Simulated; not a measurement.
Take CdF$_{2}$ in the fluorite structure (space group Fm-3m, No. 225; a = 5.4815 Å) as the base. Axes: x, y, z lie along the cube axes.

All numbers come from PBE, PAW, 420 eV (scalar-relativistic without spin-orbit coupling).

Strains are applied to the cell and any free atomic positions relax.

One change was made to it. Results:

```csv
quantity,base,after
band gap,2.92 eV,2.97 eV
energy relative to the base (free energy F),0 meV/atom,+2.9 meV/atom
```

Problem. Which of these changes matches the shifts?
A. uniaxial strain ε_zz = −1.00 %
B. uniaxial strain ε_zz = −3.00 %
C. uniaxial strain ε_zz = −2.00 %

Solution. C, uniaxial strain ε_zz = −2.00 %. For comparison, the energy relative to the base in the other runs: uniaxial strain ε_zz = −3.00 % gives +6.6 meV/atom; uniaxial strain ε_zz = −1.00 % gives +0.7 meV/atom.

Stability against distortions was not tested.
